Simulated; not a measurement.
Starting structure for W on the 1x1 (110) surface of 3C silicon carbide (cut with top plane C + Si), one in a 2x2 cell, started at the site 'top C'.

Host crystal: 3C silicon carbide, with a band gap (PBE, scalar-relativistic without spin-orbit coupling).

```xyz
49
Lattice="6.1943 0.0000 0.0000 0.0000 8.7600 0.0000 0.0000 0.0000 27.0000" Properties=species:S:1:pos:R:3 pbc="T T T"
C      0.0000     3.2273     9.6400
C      0.0000     7.6073     9.6400
C      3.0971     3.2273     9.6400
C      3.0971     7.6073     9.6400
Si     1.5486     2.3762     9.8826
Si     1.5486     6.7562     9.8826
Si     4.6457     2.3762     9.8826
Si     4.6457     6.7562     9.8826
C      1.5486     1.0384    11.1621
C      1.5486     5.4184    11.1621
C      4.6457     1.0384    11.1621
C      4.6457     5.4184    11.1621
Si     0.0000    -0.0299    11.1216
Si     0.0000     4.3501    11.1216
Si     3.0971    -0.0299    11.1216
Si     3.0971     4.3501    11.1216
C      0.0000     3.2647    12.7216
C      0.0000     7.6447    12.7216
C      3.0971     3.2647    12.7216
C      3.0971     7.6447    12.7216
Si     1.5486     2.1693    12.7410
Si     1.5486     6.5493    12.7410
Si     4.6457     2.1693    12.7410
Si     4.6457     6.5493    12.7410
C      1.5486     1.0745    14.2783
C      1.5486     5.4545    14.2783
C      4.6457     1.0745    14.2783
C      4.6457     5.4545    14.2783
Si     0.0000    -0.0209    14.2591
Si     0.0000     4.3591    14.2591
Si     3.0971    -0.0209    14.2591
Si     3.0971     4.3591    14.2591
C      0.0000     3.2281    15.8378
C      0.0000     7.6081    15.8378
C      3.0971     3.2281    15.8378
C      3.0971     7.6081    15.8378
Si     1.5486     2.1597    15.8784
Si     1.5486     6.5397    15.8784
Si     4.6457     2.1597    15.8784
Si     4.6457     6.5397    15.8784
C      1.5486     1.0368    17.3600
C      1.5486     5.4168    17.3600
C      4.6457     1.0368    17.3600
C      4.6457     5.4168    17.3600
Si     0.0000     0.1858    17.1174
Si     0.0000     4.5658    17.1174
Si     3.0971     0.1858    17.1174
Si     3.0971     4.5658    17.1174
W      1.5486     1.0368    19.8000
```

Level of theory: PBE (plane waves to 420 eV, PAW).

Slab: 49 atoms, 7.7 Å thick at the start under the adsorbate (thin: gaps and levels are the slab's own); k 3x3x1, smearing 0.01 eV, dipole-corrected; 24 atoms held, the rest relaxed; start symmetry kept, larger cells not searched; spin-polarised, no spin-orbit, no U, no dispersion correction. Held atoms (counted from 1): 1, 2, 3, 4, 5, 6, 7, 8, 9, 10, 11, 12, 13, 14, 15, 16, 17, 18, 19, 20, 21, 22, 23, 24.

Q: Which atoms move most when this structure relaxes, how far, and what energy is gained?

A: the energy falls by 3.31 eV. The run ends with a moment of 2.0 μB a cell, a value that depends on the mesh. At the end it is bonded to 2 C + 3 Si. In PBE this state lies 0.09 eV over the lowest of the starts that converged ('hollow C-C-Si-Si'). Moves over a fifth of the largest (Å, atoms counted from 1):

```csv
atom,Δx,Δy,Δz
W49,0.00,-2.26,-1.42
```

Path of the relaxation:

```json
[
 {"step": "1", "E − E_final (eV)": "3.306"},
 {"step": "4", "E − E_final (eV)": "1.775"},
 {"step": "7", "E − E_final (eV)": "0.811"},
 {"step": "10", "E − E_final (eV)": "0.722"},
 {"step": "13", "E − E_final (eV)": "0.701"},
 {"step": "16", "E − E_final (eV)": "0.294"},
 {"step": "19", "E − E_final (eV)": "0.023"},
 {"step": "22", "E − E_final (eV)": "0.000"}
]
```
